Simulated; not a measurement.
We consider rock-salt LaSe, described by PBE-D4 (plane waves, PAW).

Run with plane-wave cutoff 500 eV, scalar-relativistic PAW data made under PBE.

Computed at the level's own relaxed cell.

### Question
Give the computed volume per atom and equilibrium lattice constant a.

### Answer

volume per atom: 27.60 Å³/atom
equilibrium lattice constant a: 6.044 Å

Spin–orbit coupling is not included.

Static lattice: no zero-point or thermal effects.
